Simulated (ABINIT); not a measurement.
Input and output of a self-consistent single point for LaCuSeO (P4/nmm, 8 atoms in the cell) (ABINIT)

Level of theory: PBEsol, PAW (JTH v2.0 PBE PAW, files made for PBE) (plane waves; ABINIT).

Input as run:

```
# LaCuSeO, JTH v2.0 PBE PAW
pp_dirpath "./"
pseudos "La.GGA_PBE-JTH.xml, Cu.GGA_PBE-JTH.xml, Se.GGA_PBE-JTH.xml, O.GGA_PBE-JTH.xml"
acell 3*1.0
rprim
         7.6902593614    0.0000000000    0.0000000000
         0.0000000000    7.6902593614    0.0000000000
         0.0000000000    0.0000000000   16.6759637758
natom 8
ntypat 4
znucl 57 29 34 8
typat 1 1 2 2 3 3 4 4
xred
         0.0000000000    0.5000000000    0.8599800000
         0.5000000000    0.0000000000    0.1400200000
         0.5000000000    0.5000000000    0.5000000000
         0.0000000000    0.0000000000    0.5000000000
         0.0000000000    0.5000000000    0.3307900000
         0.5000000000    0.0000000000    0.6692100000
         0.5000000000    0.5000000000    0.0000000000
         0.0000000000    0.0000000000    0.0000000000
ecut 30
pawecutdg 60
pawxcdev 0
ixc -116133
occopt 1
nband 45
kptopt 1
ngkpt 5 5 3
nshiftk 1
shiftk 0 0 0
nstep 100
tolvrs 1.0e-10
diemac 9
prtwf 0
prtden 0
```

Output, abridged:

```
 Symmetries : space group P4/n m m (#129); Bravais tP (primitive tetrag.)

 -outvars: echo values of preprocessed input variables --------
            acell      1.0000000000E+00  1.0000000000E+00  1.0000000000E+00 Bohr
           diemac      9.00000000E+00
             ecut      3.00000000E+01 Hartree
              ixc     -116133
         kptrlatt        5    0    0      0    5    0      0    0    3
          kptrlen      3.84512968E+01
            natom           8
            nband          45
            ngfft          40      40      90
          ngfftdg          54      54     120
             nkpt          12
            nstep         100
             nsym          16
           ntypat           4
        pawecutdg      6.00000000E+01 Hartree
         pawxcdev           0
            rprim      7.6902593614E+00  0.0000000000E+00  0.0000000000E+00
                       0.0000000000E+00  7.6902593614E+00  0.0000000000E+00
                       0.0000000000E+00  0.0000000000E+00  1.6675963776E+01
          spgroup         129
           tolvrs      1.00000000E-10
            typat      1  1  2  2  3  3  4  4
           useylm           1
             xred      0.0000000000E+00  5.0000000000E-01  8.5998000000E-01
                       5.0000000000E-01  0.0000000000E+00  1.4002000000E-01
                       5.0000000000E-01  5.0000000000E-01  5.0000000000E-01
                       0.0000000000E+00  0.0000000000E+00  5.0000000000E-01
                       0.0000000000E+00  5.0000000000E-01  3.3079000000E-01
                       5.0000000000E-01  0.0000000000E+00  6.6921000000E-01
                       5.0000000000E-01  5.0000000000E-01  0.0000000000E+00
                       0.0000000000E+00  0.0000000000E+00  0.0000000000E+00
            znucl       57.00000   29.00000   34.00000    8.00000

== DATASET  1 ==================================================================

 Real(R)+Recip(G) space primitive vectors, cartesian coordinates (Bohr,Bohr^-1):
 R(1)=  7.6902594  0.0000000  0.0000000  G(1)=  0.1300346  0.0000000  0.0000000
 R(2)=  0.0000000  7.6902594  0.0000000  G(2)=  0.0000000  0.1300346  0.0000000
 R(3)=  0.0000000  0.0000000 16.6759638  G(3)=  0.0000000  0.0000000  0.0599665
 Unit cell volume ucvol=  9.8621798E+02 bohr^3
 Angles (23,13,12)=  9.00000000E+01  9.00000000E+01  9.00000000E+01 degrees

 Coarse grid specifications (used for wave-functions):

 getcut: wavevector=  0.0000  0.0000  0.0000  ngfft=  40  40  90
         ecut(hartree)=     30.000   => boxcut(ratio)=   2.10957

 Fine grid specifications (used for densities):

 getcut: wavevector=  0.0000  0.0000  0.0000  ngfft=  54  54 120
         ecut(hartree)=     60.000   => boxcut(ratio)=   2.01378

   2.29400600E+04                                ecore*ucvol(ha*bohr**3)

_setup2: Arith. and geom. avg. npw (full set) are    7737.960    7737.931

--- !BeginCycle
solver: {iscf: 17, nstep: 100, nline: 4, wfoptalg: 10, }
tolerances: {tolvrs: 1.00E-10, }
...

     iter   Etot(hartree)      deltaE(h)  residm     nres2
 ETOT  1  -504.39125358699    -5.044E+02 3.829E+01 3.010E+03
 ETOT  2  -533.19529060193    -2.880E+01 1.469E+00 3.621E+03
 ETOT  3  -510.27071365500     2.292E+01 1.992E+00 1.105E+03
 ETOT  4  -511.55583065019    -1.285E+00 3.378E-01 3.503E+02
 ETOT  5  -512.46235745497    -9.065E-01 1.585E-01 2.833E+02
 ETOT  6  -512.45265689241     9.701E-03 4.221E-02 2.589E+02
   [... 21 lines left out ...]
 ETOT 28  -511.54840831575    -9.775E-10 9.400E-05 9.621E-08
 ETOT 29  -511.54840831579    -4.007E-11 9.975E-05 1.365E-07
 ETOT 30  -511.54840831558     2.138E-10 8.663E-05 3.527E-09
 ETOT 31  -511.54840831558     2.899E-12 9.034E-05 1.379E-09
 ETOT 32  -511.54840831559    -1.444E-11 7.608E-05 5.132E-11

 At SCF step   32       nres2   =  5.13E-11 < tolvrs=  1.00E-10 =>converged.

 Cartesian components of stress tensor (hartree/bohr^3)
  sigma(1 1)=  1.31015110E-04  sigma(3 2)=  0.00000000E+00
  sigma(2 2)=  1.31015110E-04  sigma(3 1)=  0.00000000E+00
  sigma(3 3)=  1.23598005E-04  sigma(2 1)=  0.00000000E+00

 ----iterations are completed or convergence reached----

 reduced coordinates (array xred) for    8 atoms
       0.000000000000      0.500000000000      0.859980000000
       0.500000000000      0.000000000000      0.140020000000
       0.500000000000      0.500000000000      0.500000000000
       0.000000000000      0.000000000000      0.500000000000
       0.000000000000      0.500000000000      0.330790000000
       0.500000000000      0.000000000000      0.669210000000
       0.500000000000      0.500000000000      0.000000000000
       0.000000000000      0.000000000000      0.000000000000
 cartesian forces (eV/Angstrom) at end:
    1     -0.00000000000000    -0.00000000000000     0.06855845154675
    2      0.00000000000000     0.00000000000000    -0.06855845154675
    3      0.00000000000000    -0.00000000000000     0.00000000000000
    4     -0.00000000000000     0.00000000000000     0.00000000000000
    5     -0.00000000000000    -0.00000000000000     0.19630450910848
    6     -0.00000000000000    -0.00000000000000    -0.19630450910848
    7     -0.00000000000000    -0.00000000000000     0.00000000000000
    8     -0.00000000000000    -0.00000000000000    -0.00000000000000
 frms,max,avg= 6.0024802E-02 1.9630451E-01   0.000E+00  0.000E+00  0.000E+00 e/A
 length scales=  1.000000000000  1.000000000000  1.000000000000 bohr
              =  0.529177208590  0.529177208590  0.529177208590 angstroms
 Fermi (or HOMO) energy (hartree) =   0.14805   Average Vxc (hartree)=  -0.40123
 Eigenvalues (hartree) for nkpt=  12  k points:
 kpt#   1, nband= 45, wtk=  0.01333, kpt=  0.0000  0.0000  0.0000 (reduced coord)
  -3.95187   -3.95181   -2.39218   -2.39210   -2.39189   -2.39189   -2.39143   -2.39143
  -1.02748   -1.01994   -0.55129   -0.50085   -0.43398   -0.43398   -0.42403   -0.41690
  -0.41690   -0.38467   -0.33773   -0.32766   -0.04672   -0.03926   -0.01383   -0.00794
  -0.00794    0.00412    0.00412    0.01764    0.02938    0.02938    0.04370    0.04839
   0.04839    0.07014    0.07268    0.08595    0.09233    0.09233    0.09874    0.12806
   0.14805    0.14805    0.20076    0.20337    0.22197
 prteigrs : prtvol=0 or 1, do not print more k-points.

--- !EnergyTerms
comment             : Components of total free energy in Hartree
kinetic             :  6.38014858377541E+01
hartree             :  1.76171821627670E+02
xc                  : -4.46522045500937E+01
Ewald energy        : -2.59691033668717E+02
psp_core            :  2.32606384934981E+01
local_psp           : -4.17439140944089E+02
spherical_terms     : -5.29999752400267E+01
total_energy        : -5.11548408444004E+02
total_energy_eV     : -1.39199401051419E+04
...

-Cartesian components of stress tensor (GPa)         [Pressure= -3.7819E+00 GPa]
- sigma(1 1)=  3.85459696E+00  sigma(3 2)=  0.00000000E+00
- sigma(2 2)=  3.85459696E+00  sigma(3 1)=  0.00000000E+00
- sigma(3 3)=  3.63637825E+00  sigma(2 1)=  0.00000000E+00

 Calculation completed.
```

The run converged in 32 iterations.

The starting cell comes from a database of computed structures (which also holds hypothetical and non-ambient phases and stackings), without a prior relaxation at this level. The potentials were made for another functional than the one used. With a pressure of about -4 GPa the cell is away from its equilibrium volume at this level.

Cost on one core of a shared machine: roughly 6 min.
